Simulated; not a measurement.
**Fluorite LaH2**

Calculation: PBE (plane waves, PAW).

Settings: plane-wave cutoff 500 eV, 12×12×12 k mesh, Fermi–Dirac smearing 0.05 eV, scalar-relativistic PAW data made under PBE.

Cell (relaxed at this level):

Space group Fm-3m (No. 225); a = 5.661 Å, b = 5.661 Å, c = 5.661 Å, α = 90.00°, β = 90.00°, γ = 90.00°

```csv
atom,site,symmetry,x,y,z
La,4a,m-3m,0.0000,0.0000,0.0000
H,8c,-43m,0.2500,0.2500,0.2500
```
(The calculation used a cell of 3 atoms; values per cell refer to that cell.)

```json
{
  "band_gap": "none"
}
```

Note: the relaxation could not lower the start's symmetry, so the cell can be a saddle point above a distorted one.

Spin–orbit coupling is not included.

Computed values are for the static lattice.
